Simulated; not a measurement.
Starting geometry of a relaxation of a model of amorphous In₉Ga₉Zn₉O₃₇Ag₂, as a machine-learned potential (CHGNet) left it. It is a model cell: composition and starting density were chosen by hand, and all elements were melted together.

```yaml
crystal:
  lattice:
    - [9.44433, 0.00000, 0.00000]
    - [0.00000, 9.44433, 0.00000]
    - [0.00000, 0.00000, 9.44433]
  atoms:
    - { symbol: In, position: [0.33551, 0.90552, 0.09510] }
    - { symbol: In, position: [0.61345, 0.90417, 0.82472] }
    - { symbol: In, position: [0.55692, 0.38068, 0.52163] }
    - { symbol: In, position: [0.84904, 0.11672, 0.95770] }
    - { symbol: In, position: [0.89933, 0.57135, 0.30799] }
    - { symbol: In, position: [0.11249, 0.62907, 0.90884] }
    - { symbol: In, position: [0.48834, 0.22123, 0.85456] }
    - { symbol: In, position: [0.42026, 0.03944, 0.48908] }
    - { symbol: In, position: [0.52432, 0.67340, 0.32342] }
    - { symbol: Ga, position: [0.60717, 0.01111, 0.20465] }
    - { symbol: Ga, position: [0.88112, 0.40884, 0.75308] }
    - { symbol: Ga, position: [0.14899, 0.77059, 0.40802] }
    - { symbol: Ga, position: [0.68443, 0.62880, 0.69140] }
    - { symbol: Ga, position: [0.02820, 0.12741, 0.58715] }
    - { symbol: Ga, position: [0.35560, 0.72703, 0.63380] }
    - { symbol: Ga, position: [0.78952, 0.24171, 0.35018] }
    - { symbol: Ga, position: [0.01574, 0.87950, 0.08572] }
    - { symbol: Ga, position: [0.26669, 0.50855, 0.20964] }
    - { symbol: Zn, position: [0.05870, 0.31259, 0.08694] }
    - { symbol: Zn, position: [0.42225, 0.27232, 0.19031] }
    - { symbol: Zn, position: [0.21825, 0.98965, 0.80069] }
    - { symbol: Zn, position: [0.75922, 0.71642, 0.03587] }
    - { symbol: Zn, position: [0.12693, 0.10452, 0.28957] }
    - { symbol: Zn, position: [0.79802, 0.90977, 0.45636] }
    - { symbol: Zn, position: [0.72686, 0.39829, 0.08795] }
    - { symbol: Zn, position: [0.45487, 0.57503, 0.95726] }
    - { symbol: Zn, position: [0.96508, 0.79829, 0.67339] }
    - { symbol: O, position: [0.90323, 0.36249, 0.22095] }
    - { symbol: O, position: [0.96669, 0.67975, 0.09664] }
    - { symbol: O, position: [0.19425, 0.46154, 0.02468] }
    - { symbol: O, position: [0.15885, 0.76401, 0.61042] }
    - { symbol: O, position: [0.52220, 0.37407, 0.01855] }
    - { symbol: O, position: [0.69693, 0.59315, 0.18864] }
    - { symbol: O, position: [0.71918, 0.16489, 0.16346] }
    - { symbol: O, position: [0.19843, 0.09591, 0.48858] }
    - { symbol: O, position: [0.76173, 0.42132, 0.43861] }
    - { symbol: O, position: [0.16907, 0.84251, 0.95183] }
    - { symbol: O, position: [0.13672, 0.57987, 0.33804] }
    - { symbol: O, position: [0.01259, 0.31391, 0.64741] }
    - { symbol: O, position: [0.62182, 0.67972, 0.87525] }
    - { symbol: O, position: [0.01619, 0.00907, 0.74093] }
    - { symbol: O, position: [0.32043, 0.60937, 0.79758] }
    - { symbol: O, position: [0.88302, 0.33827, 0.93915] }
    - { symbol: O, position: [0.55620, 0.90475, 0.04477] }
    - { symbol: O, position: [0.02784, 0.08995, 0.09334] }
    - { symbol: O, position: [0.41472, 0.25949, 0.64791] }
    - { symbol: O, position: [0.43705, 0.45217, 0.32114] }
    - { symbol: O, position: [0.84212, 0.89727, 0.97751] }
    - { symbol: O, position: [0.21611, 0.29378, 0.23563] }
    - { symbol: O, position: [0.37877, 0.67079, 0.13624] }
    - { symbol: O, position: [0.75067, 0.81695, 0.65371] }
    - { symbol: O, position: [0.41775, 0.06766, 0.24750] }
    - { symbol: O, position: [0.63712, 0.87337, 0.33990] }
    - { symbol: O, position: [0.93479, 0.60232, 0.77006] }
    - { symbol: O, position: [0.33022, 0.09263, 0.94153] }
    - { symbol: O, position: [0.93909, 0.75844, 0.43174] }
    - { symbol: O, position: [0.14968, 0.89273, 0.24382] }
    - { symbol: O, position: [0.60927, 0.16937, 0.44272] }
    - { symbol: O, position: [0.68995, 0.43202, 0.71874] }
    - { symbol: O, position: [0.67719, 0.11508, 0.81413] }
    - { symbol: O, position: [0.35931, 0.80169, 0.43194] }
    - { symbol: O, position: [0.90440, 0.09580, 0.43194] }
    - { symbol: O, position: [0.41874, 0.91581, 0.69702] }
    - { symbol: O, position: [0.52566, 0.61692, 0.56480] }
    - { symbol: Ag, position: [0.18008, 0.38228, 0.47736] }
    - { symbol: Ag, position: [0.23100, 0.37472, 0.76079] }
```

All values below come from PBE, scalar-relativistic without spin-orbit coupling (plane waves to 420 eV, PAW). Sampling: the zone centre alone; Fermi-Dirac width 0.02 eV; no spin polarisation. The cell may change its volume and shape.

Neighbours within In-In 3.12 Å, In-Ga 2.90 Å, In-Zn 2.90 Å, In-O 2.66 Å, In-Ag 3.16 Å, Ga-Ga 2.68 Å, Ga-Zn 2.68 Å, Ga-O 2.26 Å, Ga-Ag 2.94 Å, Zn-Zn 2.68 Å, Zn-O 2.58 Å, Zn-Ag 2.94 Å, O-O 1.58 Å, O-Ag 2.53 Å, Ag-Ag 3.19 Å count as bonded. Two cations that share two anions don't count as bonded, nor two that share one unless they lie closer than In-In 3.04 Å, In-Ga 2.82 Å, In-Zn 2.82 Å, In-Ag 3.07 Å, Ga-Ga 2.61 Å, Ga-Zn 2.61 Å, Ga-Ag 2.86 Å, Zn-Zn 2.61 Å, Zn-Ag 2.86 Å, Ag-Ag 3.10 Å.

Question: What does the relaxation do?

Answer: The energy falls by 10 meV/atom in 28 steps, and the largest force component goes from 0.32 to 0.023 eV/Å. The calculation finished and met its thresholds. The volume changes by +1.7 %, to 856.7 Å³ (the energy change holds a step of up to some meV/atom where a fresh plane-wave basis is taken at the new cell). Stress components of up to 0.0 GPa stay. Mean coordination at one set of cut-offs (metal atoms count anions alone where O, N, F or Cl are present): In 5.56 to 5.44, Ga 4.56 to 4.44, Zn 4.44 to 4.44, O 3.70 to 3.68, Ag 3.00 to 3.50.

Question: Which 6 atoms move most, and how (Å, apart from the cell's own change and a common shift)?

Answer: 
```csv
atom,dx,dy,dz
Ag65,0.45,-0.01,-0.08
Ga18,-0.31,0.01,-0.22
O47,0.20,-0.15,0.28
O41,0.20,-0.21,-0.23
O31,0.07,-0.29,-0.09
In4,-0.21,0.01,0.23
```
